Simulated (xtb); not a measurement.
xtb 6.7.1, GFN2-xTB: Fe(NMe2)(amdMe) (CC1[N](C)[Fe]([N](C)C)<-[N]=1C), charge 0, multiplicity 5, 25 atoms. The geometry is a generated start, not checked to be a minimum at this level.

```json
{
  "method": "GFN2-xTB",
  "--acc": "1 (default)",
  "--etemp (K)": "300 (default)",
  "detailed input (--input)": "none: ANC optimiser, Lindh (1995) Hessian, microcycle=20, maxdispl=1.0, hlow=0.01 (default)",
  "basis_functions": "61",
  "valence_electrons": "62"
}
```

```xyz
25

Fe    -1.2574    -1.2735     0.3590
N     -0.1371    -1.1013     1.9836
C     -0.3878    -0.1498     3.0323
C      1.0981    -1.8068     2.1927
H     -0.5002    -0.6475     4.0096
H      0.4400     0.5715     3.1248
H     -1.3055     0.3985     2.8104
H      1.9491    -1.1110     2.2686
H      1.0722    -2.3973     3.1237
H      1.2741    -2.4822     1.3532
C      0.2852     1.3938    -2.3236
C     -0.3408     0.3854    -1.3851
N     -1.3249     0.6933    -0.5490
C     -1.8142     2.0458    -0.4680
N      0.0453    -0.8838    -1.3299
C      1.1395    -1.3447    -2.1466
H      0.6427     0.9077    -3.2276
H      1.1318     1.8757    -1.8328
H     -0.4337     2.1603    -2.6010
H     -2.5101     2.1060     0.3688
H     -1.0054     2.7696    -0.2977
H     -2.3543     2.3407    -1.3800
H      1.3741    -2.3693    -1.8523
H      0.8780    -1.3507    -3.2158
H      2.0415    -0.7307    -2.0170
```

Charge 0 and multiplicity 5 are set for this test and not shown to be the ground state. GFN-xTB has no spin term: --uhf 4 sets the occupations alone.

The structure is relaxed from this start with --opt LEVEL for the levels crude, sloppy, loose, lax, normal, tight, vtight, extreme, once each. Up to the end of the extreme run atoms move by at most 0.70 Å along an axis.

### Question
Choose the cheapest level whose final energy lies within 5 meV of that of extreme.

### Answer
tight: 68 cycles against 84, ending 0.068 meV above.

```
level    cycles  energy above the extreme run (meV)  gradient norm (eV/Å)
-------  ------  ----------------------------------  --------------------
crude         1                                 8.3                  0.19
sloppy        1                                 8.3                  0.19
loose         1                                 8.3                  0.19
lax           3                                 7.3                 0.048
normal        8                                 6.3                 0.010
tight        68                               0.068                0.0041
vtight       73                               0.035                0.0075
extreme      84                                   —                0.0018
```
